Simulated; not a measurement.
A structure of rock-salt TiN (1 1 1) on 4H silicon carbide (0 0 1) (film strained to the substrate, faces as cut) off equilibrium:

```xyz
24
Lattice="3.0941 0.0000 0.0195 1.5470 2.6796 -0.0112 -1.0952 -0.2408 30.1044" Properties=species:S:1:pos:R:3 pbc="T T T"
Si     0.0018    -0.0608     4.0210
Si     0.0530    -0.0688     9.0828
Si     1.5760     0.8354     6.5565
Si     3.0735     1.6864     1.5012
C      0.0298    -0.0607     5.9131
C     -0.0017    -0.0965     0.8189
C      1.6003     0.8218     8.4521
C      3.0970     1.7203     3.3847
Si     0.0297    -0.0633    14.1514
Si    -0.1217     0.0552    19.1977
Si     1.5030     0.8830    16.6814
Si     3.1525     1.7084    11.6243
C     -0.0328    -0.0192    16.0453
C      0.0618    -0.0815    10.9796
C      1.4401     0.9334    18.5719
C      3.1313     1.7170    13.5204
N     -0.2032     0.1201    20.9499
N      1.3040     1.0637    23.2075
N      2.8136     2.0075    25.5759
N     -0.3093     0.2752    27.9509
Ti     2.8725     1.9333    21.9766
Ti    -0.2603     0.1929    24.3538
Ti     1.2463     1.1406    26.7001
Ti     2.7872     2.0812    29.0112
```

All values below come from PBE (plane waves to 420 eV, PAW). Spin–orbit coupling is left out; the runs are not spin-polarised. Its k-point mesh 12×12×1, Fermi–Dirac width 0.05 eV.

Task: What forces act on the atoms (eV/Å, in the order given), and what is the pressure?

Result: 
```csv
atom,Fx,Fy,Fz
Si1,0.056,-0.064,-0.218
Si2,-0.021,-0.026,0.047
Si3,0.042,-0.046,-0.093
Si4,-0.142,-0.155,-0.404
C5,-0.050,0.005,0.047
C6,0.405,0.083,1.002
C7,-0.038,0.029,0.075
C8,0.073,0.040,0.484
Si9,-0.093,0.075,-0.054
Si10,0.055,-0.065,-0.150
Si11,-0.034,0.042,-0.021
Si12,-0.049,0.018,-0.055
C13,0.025,-0.015,-0.130
C14,-0.053,0.055,-0.046
C15,-0.074,0.089,0.165
C16,-0.051,0.047,0.104
N17,0.067,0.034,-0.653
N18,0.004,0.010,-0.374
N19,0.033,0.026,-0.405
N20,-0.143,0.009,0.113
Ti21,0.030,-0.052,0.553
Ti22,0.013,-0.037,0.208
Ti23,0.002,0.002,0.741
Ti24,-0.061,-0.103,-0.936
```

Pressure: -1.13 GPa.
